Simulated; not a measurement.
Take C (space group Fmmm, No. 69; layered, stacked along the Cartesian z axis) as the base.

```
C
1.0
    0.00000     2.12546     3.37650
    1.22810     0.00000     3.37650
    1.22810     2.12546     0.00000
C
2
Cartesian
  1.22810   0.70841   3.37650
  1.22810   3.54251   3.37650
```

Computed with r2SCAN+rVV10, no SOC.

Base values:

```
Item                             Value
-----------------------------  -------
Shortest interatomic distance  1.417 Å
In-plane lattice parameter a   2.455 Å
```

The change: a free-standing slab of 3 layers (6 atoms, 2 a layer) is cut normal to the stacking axis, with 15 Å of vacuum and the in-plane cell relaxed.

Q: How does this affect the thickness between the outermost nuclei, excess energy per area of both faces, shortest interatomic distance and in-plane lattice parameter a?

A: The thickness between the outermost nuclei amounts to 6.78 Å; the excess energy per area of both faces (slab less bulk energy over the cell's area: twice a surface energy) is 0.4 J/m² (uncertain by up to 0.2 J/m²); the shortest interatomic distance stays 1.417 Å; the in-plane lattice parameter a remains 2.455 Å.

The excess energy carries the mismatch between the slab's and the bulk's meshes. Stability against distortions was not tested. The base started in Cmme and relaxed to Fmmm at this level. This is not the structure that C has at room temperature and ambient pressure.
